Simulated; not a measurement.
Structures of equal composition on the (111)A surface of zinc-blende ZnS (Zn plane on top): 2x2 Mg adatom at H3; 2x2 Mg adatom at T4. The slabs share one bottom face, and each structure is named by its start. These are constructed structures in small cells; real faces may alloy, dewet or reconstruct in larger ones, and not all known structures of the face are among them. Slabs of about 13 Å with all that they carry, Fermi-Dirac smearing of 0.025 eV. Bottom of the slabs: H caps. Relaxed from the named starts with such symmetry as they have, on meshes of like density; energies extrapolated to zero smearing; no spin-orbit coupling, no U. Spin-polarised runs, if any, are marked in brackets, and their order is one that fits the cell; the others ran without spin. Where a second, spin-polarised start was run, the lower counts.

Host crystal: zinc-blende ZnS, with a band gap (PBE, scalar-relativistic without spin-orbit coupling).

All values below come from PBE (plane waves to 420 eV, PAW).

Problem. Rank these by energy per 1x1 cell (lowest first), as PBE gives it.

Solution. 2x2 Mg adatom at T4 (0.000 eV, gap 0.84 eV on the mesh), 2x2 Mg adatom at H3 (0.189 eV, no gap over 0.04 eV on the mesh)
